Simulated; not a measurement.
```
CELL_PARAMETERS angstrom
      3.75505     0.00000     0.00000
     -1.87752     3.25197     0.00000
      0.00000     0.00000    46.20000
ATOMIC_POSITIONS crystal
  Se 0.66667 0.33333 0.19587
  Zr 0.00000 0.00000 0.23035
  Se 0.33333 0.66667 0.26475
  Se 0.00000 0.00000 0.33085
  Zr 0.33333 0.66667 0.36524
  Se 0.66667 0.33333 0.39963
  Se 0.33333 0.66667 0.46562
  Zr 0.66667 0.33333 0.50001
  Se 0.00000 0.00000 0.53439
  Se 0.66667 0.33333 0.60036
  Zr 0.00000 0.00000 0.63475
  Se 0.33333 0.66667 0.66914
  Se 0.00000 0.00000 0.73525
  Zr 0.33333 0.66667 0.76965
  Se 0.66667 0.33333 0.80414
```

Method: PBE+D3(BJ) (plane waves to 420 eV, PAW). Spin–orbit coupling is left out; PBE gaps are too small against experiment. Its k-point mesh 9×9×1, Fermi–Dirac width 0.01 eV. A dipole correction is on.

Question: Name the layers and their stacking, and give its gap.

Answer: 5 layers of ZrSe2, started at parallel, shifted by (1/3,2/3) (ZrSe2 octahedral (1T); facing atoms over hollows or bridges).
- step of the vacuum level across the stack (top less bottom) = 0.00 eV
- PBE gap over the mesh and listed points off it = 0.11 eV, indirect (lowest direct gap 1.04 eV)
- valence and conduction edges under the vacuum level of the lower face = 5.49 and 5.39 eV
